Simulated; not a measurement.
Amorphous Al28O45B2

The cell was made by melting and quenching with the CHGNet potential and then relaxed with DFT. O atoms were pushed apart under 1.9 Å during the dynamics, to hinder bonds among them. The hot cell started wider than the set density and was brought back towards it in steps. It is the lowest in DFT energy of 2 quenches. It is a model cell: composition and starting density were chosen by hand, and all elements were melted together. No dispersion term was used.

Methods: PBE, scalar-relativistic without spin-orbit coupling; r2SCAN, scalar-relativistic without spin-orbit coupling; HSE06, scalar-relativistic without spin-orbit coupling. Geometry, pressure, stress and energy are those of the PBE run. Its sampling: a 2×2×2 Γ-centred mesh; Fermi-Dirac width 0.02 eV; no spin polarisation. Other functionals are single points at the zone centre (r2SCAN at 500 eV; exact exchange cut at the cell's faces), free to take moments where seeds were set. At PBE the levels at the filled edge of the gap are localised (band-tail or defect states), and the nearest spread-out levels lie 4.2 eV apart at the zone centre.

The number of atoms in the cell comes out as 75, the density (held, not predicted) is 3.01 g/cm^3 and the volume per atom is 74.3 bohr³. The pressure on a 2×2×2 Γ-centred mesh is 18.2 kbar, the largest force and stress component on that mesh (the relaxation ran on the zone centre alone) is 0.04 eV/Å and 4.0 GPa and the energy relative to corundum + B2O3 (P3_121) (lowest mix at this level among the phases computed, not always the ambient ones) is 0.157 eV/atom. The level gap on a 2×2×2 Γ-centred mesh (PBE) is 3.26 eV. The level gap at the zone centre (PBE) is 3.25 eV and the level gap at the zone centre (r2SCAN) is 3.84 eV. The level gap at the zone centre (HSE06) comes out as 4.91 eV.

Neighbours within Al-Al 2.66 Å, Al-O 2.40 Å, Al-B 2.25 Å, O-O 1.58 Å, O-B 1.80 Å, B-B 1.97 Å count as bonded. Two cations that share two anions don't count as bonded, nor two that share one unless they lie closer than Al-Al 2.59 Å, Al-B 2.19 Å, B-B 1.80 Å.

| Quantity | Result |
|---|---|
| Mean coordination of Al by anions | 4.57 (13 with 4, 14 with 5, 1 with 6) |
| Mean coordination of O | 3.00 (3 with 2, 39 with 3, 3 with 4) |
| Mean coordination of B by anions | 3.50 (1 with 3, 1 with 4) |
| Mean Al-O bond | 1.846 Å (spread 0.101 Å, 128 counted) |
| Mean O-B bond | 1.445 Å (spread 0.069 Å, 7 counted) |

Its density started from a set value of 3.01 g/cm³. Cooling (nominally 340 K/ps over its main leg) ran many orders faster than in experiment, which tends to leave more defects and strain. A cell of this size samples the disorder only roughly. The volume was held where the preparation left it, at a PBE pressure of 1.8 GPa. Stress components on the final sampling reach 4.0 GPa.
